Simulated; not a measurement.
## TlCl, response to strain

Consider TlCl in the CsCl type structure (space group Pm-3m, No. 221).

```
CELL_PARAMETERS angstrom
      3.90007     0.00000     0.00000
      0.00000     3.90007     0.00000
      0.00000     0.00000     3.90007
ATOMIC_POSITIONS crystal
  Tl 0.00000 0.00000 0.00000
  Cl 0.50000 0.50000 0.50000
```

Cartesian axes are those of the cell as printed.

Strains are applied to the cell and any free atomic positions relax.

Calculations: plane-wave PAW DFT at the PBE level (unnamed code 420 eV), without spin-orbit coupling.

Notes on the quantities. energy relative to the base: free energy F.

| uniaxial strain ε_zz (%) | energy relative to the base (meV/atom) |
|---|---|
| 0 | 0.0 |
| 0.5 | 0.1 |
| 1 | ? |
| 1.5 | 0.8 |
| 2 | 1.5 |
| 2.5 | 2.3 |
| 3 | 3.2 |

Problem. Fit ΔE = Aε² + Bε³ (ε in %) to the rows shown and predict the withheld row.

Solution. Least squares on the printed values gives A = 0.396 and B = -0.013 meV/atom (largest residual 0.0 meV/atom); this predicts 0.4 meV/atom, and the run gives 0.4 meV/atom, in agreement.

Whether these cells are dynamically stable was not tested.
